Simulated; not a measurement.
Antifluorite Rb₂S was calculated with PBE-D3(BJ) (PAW).

Run with plane-wave cutoff 520 eV, 8×8×8 k mesh, Fermi–Dirac smearing 0.01 eV, scalar-relativistic PAW data made under PBE.

Computed at the level's own relaxed cell.

Problem. Predict the equilibrium lattice constant a.

Solution. 
- equilibrium lattice constant a = 7.707 Å

Static lattice: no zero-point or thermal effects.

Computing time: roughly 21 core-seconds.

The program is an electronic-structure code.
